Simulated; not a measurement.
By hand: energy of configuration A over configuration B

We look at the energy of configuration A over configuration B. The value is E(A) − E(B).

A: a slab of Si3N4 (P6₃/m) cut along (1 0 -1 0), 90 atoms, rectangular cell of 7.62 × 8.73 Å (66.5 Å²), symmetry P1 within 0.02 Å, 14.3 Å thick under 15 Å of vacuum, in-plane vectors held at the crystal's; planes from bottom to top: H6N3 | Si3H3 | N9 | Si6 | N6 | Si6 | N9 | Si3 × 2 | Si6N9 | H8SN5 | H | N | H2, its two faces unlike (dipole correction applied); added, foreign or displaced atoms, above the top plane and below the bottom plane and within the planes: three times H bound to 1 N at 1.03 Å; six times H bound to 1 N at 1.02 Å; H bound to 1 N at 1.01 Å; NH2 bound through N to 1 Si at 1.74 Å; NH2 bound through N to 1 Si at 1.75 Å; H bound to 1 N at 1.05 Å and others; spin state with PBE: run without spin.

B: a slab of Si3N4 (P6₃/m) cut along (1 0 -1 0), 90 atoms, rectangular cell of 7.62 × 8.73 Å (66.5 Å²), symmetry P1 within 0.02 Å, 14.6 Å thick under 15 Å of vacuum, in-plane vectors held at the crystal's; planes from bottom to top: H6N3 | Si3H3 | N9 | Si6 | N6 | Si6 | N9 | Si3 × 2 | N9 | Si6 | H10N6 | S | H, its two faces unlike (dipole correction applied); added, foreign or displaced atoms, above the top plane and below the bottom plane and within the planes: three times NH2 bound through N to 1 Si at 1.74 Å; two times H bound to 1 N at 1.03 Å; nine times H bound to 1 N at 1.02 Å; H bound to 1 N at 1.04 Å; H2S with no bond to the solid, its nearest contact H···N 1.63 Å; spin state with PBE: run without spin.

The program with PAW potentials; structures come from PBE+D3(BJ) relaxations, nuclei static, no net charge. The program runs with its PAW set soft_1. Other levels take these structures. The lattices are those relaxed with PBE+D3(BJ), so at other levels the solids can be strained. A is relaxed from a start prepared with the learned potential CHGNet, B from a start without such preparation, both on a coarser mesh till forces fall under 0.03 eV/Å. A dispersion term (D3(BJ), or D4 for r2SCAN) was computed beside these levels and is taken off wherever the name lacks it. Space groups of crystals are read within 0.01 Å.

Total energies of the cells in eV, at zero smearing width. They compare only within one column; the weights balance every element.

```csv
cell,atoms,weight,PBE
A: Si3N4(1 0 -1 0) slab with 13 H + 2 NH2 + NH3 + S,90,+1,-34587.51926
B: Si3N4(1 0 -1 0) slab with 12 H + H2S + 3 NH2,90,−1,-34587.42535
```

PBE: (-34587.51926) − (-34587.42535) = -0.094 eV.
